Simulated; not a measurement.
Pressure series in Mg2Ge

The parent structure is Mg2Ge in the anti-fluorite structure (space group Fm-3m, No. 225; a = 6.421 Å).

Cell and atoms are relaxed at each pressure.

Levels (PAW): PBE (420 eV, no spin-orbit coupling); HSE06 (420 eV, scalar-relativistic without spin-orbit coupling); PBE+SOC (420 eV, noncollinear with spin-orbit coupling).

Band gaps by level, all at the geometries relaxed with PBE:

| case | PBE | HSE06 | PBE+SOC |
|---|---|---|---|
| base | 0.17 eV | 0.53 eV | 0.10 eV |
| pressure −2 GPa | 0.20 eV | 0.56 eV | 0.14 eV |
| pressure −1 GPa | 0.18 eV | 0.54 eV | 0.12 eV |
| pressure 0.3 GPa | 0.16 eV | 0.53 eV | 0.10 eV |
| pressure 0.7 GPa | 0.15 eV | 0.52 eV | 0.09 eV |
| pressure 1.5 GPa | 0.14 eV | 0.51 eV | 0.08 eV |
| pressure 3 GPa | 0.12 eV | 0.49 eV | 0.05 eV |
| pressure 5 GPa | 0.09 eV | 0.47 eV | zero |

Single points use the geometry relaxed with PBE. The hybrid gap comes from the SCF mesh plus the semilocal run's edge points and a few special points and is an upper bound. The spin-orbit shifts are approximate. Load acts through the strain it causes; cell and atoms are relaxed under it. Whether these cells are dynamically stable was not tested. Competing high-pressure phases were not computed. Gaps under 0.05 eV, about the width of the smearing, are given as zero. A zero or small gap of Mg2Ge can be the functional's error rather than a property of the material.
